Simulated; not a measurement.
Subject: the energy of the reaction as written. Reaction: 2 C (graphite) + HF (gas) → cell A. Negative: the products are lower in energy.

Cell A: a sheet of composition C2HF laid out as a (111) plane of C (diamond, Fd-3m), 4 atoms, hexagonal cell of 2.52 Å (5.5 Å²), symmetry P3m1, 3.0 Å thick under 16 Å of vacuum, in-plane vectors held at the crystal's; planes from bottom to top: F | C × 2 | H, its two faces unlike (dipole correction applied); added, foreign or displaced atoms, above the top plane and below the bottom plane: H bound to 1 C at 1.10 Å; F bound to 1 C at 1.37 Å; a model cell; spin state with PBE: run without spin, k-point mesh 13×13×1.
```
C2FH
1.0
    2.51510     0.00000     0.00000
   -1.25755     2.17814     0.00000
    0.00000     0.00000    18.88698
C H F
2 1 1
Direct
  0.33333   0.66667   0.51978
  0.66667   0.33333   0.49436
  0.33333   0.66667   0.57824
  0.66667   0.33333   0.42161
```

Reference: C (graphite, P6₃/mmc), 4 atoms in the cell, k-point mesh 18×18×6 on the run's own vectors. Conventional cell: a = b = 2.465 Å, c = 6.742 Å, α = β = 90.00°, γ = 120.00°.

Reference: an isolated HF molecule (singlet) in a box of 11 × 11 × 13 Å.

Plane-wave PAW calculations with the program, its default PAW set, cutoff 420 eV, 500 eV for r2SCAN. The structures are at rest with PBE+D3(BJ), within the held lattices; other levels are single points on them. HSE06 runs on coarser k-point meshes, mended by the PBE difference between the two meshes. Some cells are metallic or hold partly filled levels, where a hybrid on a coarse mesh is less sure. Neutral cells; Fermi-Dirac smearing of at most 0.05 eV in the solids, energies taken to zero width. The lattices are those relaxed with PBE+D3(BJ) or held as stated, so at other levels the solids can be strained, which adds to the spread. A dispersion term (D3(BJ), or D4 for r2SCAN) was computed beside these levels and is taken off wherever the name lacks it. No zero-point or thermal terms. No correction for cell size. Cell A has symmetry P3m1 and got no random move, so less symmetric positions, which may lie lower, weren't tried.

Task: Estimate the value that PBE+D3(BJ) returns for this input.

Result: 0.95 eV, for 2 C (graphite) + HF (gas) → cell A.

Task: How does the value move with the functional?

Result: 
```json
[
 {"Level": "PBE", "value (eV)": "0.92", "less PBE+D3(BJ)": "-0.03"},
 {"Level": "r2SCAN", "value (eV)": "0.76", "less PBE+D3(BJ)": "-0.19"},
 {"Level": "r2SCAN+D4", "value (eV)": "0.79", "less PBE+D3(BJ)": "-0.16"},
 {"Level": "HSE06", "value (eV)": "0.81", "less PBE+D3(BJ)": "-0.14"}
]
```

The levels span 0.19 eV, from r2SCAN (0.76) to PBE+D3(BJ) (0.95).
